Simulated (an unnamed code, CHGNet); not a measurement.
# SnSe (Fm-3m, No. 225; start mp-2693; another space group than a measured phase of this formula): lattice parameter a by level of theory

No measured value is used here.

| level (code) | value (Å) |
|---|---|
| CHGNet-r²SCAN (CHGNet) | 6.026 |
| LDA (unnamed code) | 5.897 |
| PBE (unnamed code) | 6.063 |
| PBEsol (unnamed code) | 5.951 |
| PBE-D3(BJ) (unnamed code) | 5.979 |
| PBE-D4 (unnamed code) | 5.975 |
| r²SCAN-D4 (unnamed code) | 5.993 |

CHGNet-r²SCAN, LDA, PBE, PBEsol, PBE-D3(BJ), PBE-D4, r²SCAN-D4: the relaxation could not lower the start's symmetry, so the cell can be a saddle point above a distorted one. The unnamed code's density-functional and Hartree–Fock values are scalar-relativistic unless marked +SOC, with PAW data made under PBE. Among the dispersion-corrected runs (D3(BJ), D4), an interatomic distance can lie near a switch of the dispersion term, which can move the cell.

Machine-learned potentials (CHGNet-r²SCAN) are trained on DFT data, which may include these solids.

A start named mp-… is a Materials Project structure, which can be a computed phase never made.

The unnamed code is a first-principles code.
